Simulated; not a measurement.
Mg3Sb2 under a change: x(Na) = 0.5, 10 atoms, P3m1

Take Mg$_{3}$Sb$_{2}$ (space group P-3m1, No. 164; a = 4.5669 Å, c = 7.2470 Å) as the base.

The other end (x = 1) is Na3Sb2 (space group P-3m1, No. 164; a hypothetical phase, not in the database extracts checked): 32.48 Å³/atom, gap zero; this end may not be an ambient phase.

It is then changed as follows: a fraction x = 0.5 of the Mg sites is given to Na, ordered in a cell of 10 atoms (starting symmetry P3m1) and fully relaxed.

Computed with Kohn–Sham DFT with the r2SCAN functional, run with PAW and 500 eV plane waves, no SOC. k-mesh 11×11×4 (Γ-centred); smearing 0.05 eV (Fermi–Dirac), for the changed cell.

The volume per atom rises by 1.99 Å³ (26.18 Å³ → 28.17 Å³) and the density shrinks by 0.307 g/cm³ (4.01 g/cm³ → 3.71 g/cm³). The shortest interatomic distance grows by 0.061 Å (2.819 Å → 2.880 Å) and the band gap becomes zero (base: 0.61 eV). The mixing energy comes out as +0.01 eV/atom (to 0.01 eV only: unlike meshes or grids) (against an end that may be hypothetical) and the deviation of the volume from the linear (Vegard-type) interpolation is -4.0 %.

Final structure:

```yaml
crystal:
  lattice:
    - [4.98831, 0.00000, 0.00000]
    - [-2.49415, 4.32000, 0.00000]
    - [0.00000, 0.00000, 13.07316]
  atoms:
    - { symbol: Sb, position: [0.66667, 0.33333, 0.86212] }
    - { symbol: Sb, position: [0.66667, 0.33333, 0.39888] }
    - { symbol: Sb, position: [0.33333, 0.66667, 0.62623] }
    - { symbol: Sb, position: [0.33333, 0.66667, 0.10671] }
    - { symbol: Na, position: [0.00000, 0.00000, 0.00287] }
    - { symbol: Na, position: [0.00000, 0.00000, 0.49459] }
    - { symbol: Mg, position: [0.66667, 0.33333, 0.63496] }
    - { symbol: Mg, position: [0.66667, 0.33333, 0.17179] }
    - { symbol: Mg, position: [0.33333, 0.66667, 0.86373] }
    - { symbol: Na, position: [0.33333, 0.66667, 0.33813] }
```

Each cell is one ordered arrangement of few atoms, which overstates ordering effects compared with a random alloy. Spin-orbit coupling, missing from the scalar runs, can matter with Sb. Stability against distortions was not tested. The final runs are not spin-polarised. An odd electron count without spin: Na3Mg3Sb4 and Na3Sb2. Na3Sb2 changed shape or symmetry markedly on relaxing and may have left the parent's structure type. Under x(Na) = 0.5, 10 atoms, P3m1 the cell changed shape so far that it is another structure.
